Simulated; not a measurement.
Consider the energy of one form of SiS2 over another. The value is E(A) − E(B), in meV per atom.

A: SiS2 (P3₂21), 9 atoms in the cell; this is a structure built by hand that this text hasn't matched to a measured one, k-point mesh 6×6×6 on the run's own vectors.
```
S2Si
1.0
    5.65779     0.00000     0.00000
   -2.82890     4.89979     0.00000
    0.00000     0.00000     6.76022
Si S
3 6
Cartesian
 -1.27770   2.21305   2.25341
  1.55119   2.68675   0.00000
  2.55541   0.00000   4.50681
 -1.67981   3.34585   4.03104
  0.77121   1.77211   1.77764
  0.90860   4.68163   6.28445
  3.73750   0.21816   2.72918
  1.14908   1.55394   4.98258
  3.60011   3.12769   0.47577
```

B: SiS2 (Ibam), 6 atoms in the cell, k-point mesh 8×8×8 on the run's own vectors.
```
S2Si
1.0
    0.00000     0.00000     5.52669
    5.42214     0.00000     0.00000
   -2.71107     4.76928    -2.76335
Si S
2 4
Cartesian
  2.71107   4.76928   1.38167
  0.00000   0.00000   1.38167
  1.17571   1.13792   0.00000
  1.53536   3.63136   2.76335
 -1.53536   3.63136   0.00000
  4.24643   1.13792   2.76335
```

All numbers come from an electronic-structure code, plane waves with PAW, the program's default PAW set, cutoff 420 eV, 500 eV for r2SCAN. The structures are at rest with PBE+D3(BJ); other levels are single points on them. HSE06 runs on coarser k-point meshes, mended by the PBE difference between the two meshes. Neutral cells; Fermi-Dirac smearing of at most 0.05 eV in the solids, energies taken to zero width. The lattices are those relaxed with PBE+D3(BJ), so at other levels the solids can be strained, which adds to the spread. A dispersion term (D3(BJ), or D4 for r2SCAN) was computed beside these levels and is taken off wherever the name lacks it. No zero-point or thermal terms. No structure search was made; lower ones may exist. No phonons were computed, so the higher form may be unstable once its symmetry is let go.

**Question.** What is the computed value (PBE+D3(BJ))?

**Answer.** 102 meV/atom for A less B, so SiS2 (Ibam) (B) lies lower.

**Question.** What do the other levels give, and how wide is the spread?

**Answer.** 
```csv
Functional,value (meV/atom),less PBE+D3(BJ)
PBE,146,44
r2SCAN+D4,117,15
HSE06,155,53
```

The levels span 53 meV/atom, from PBE+D3(BJ) (102) to HSE06 (155).
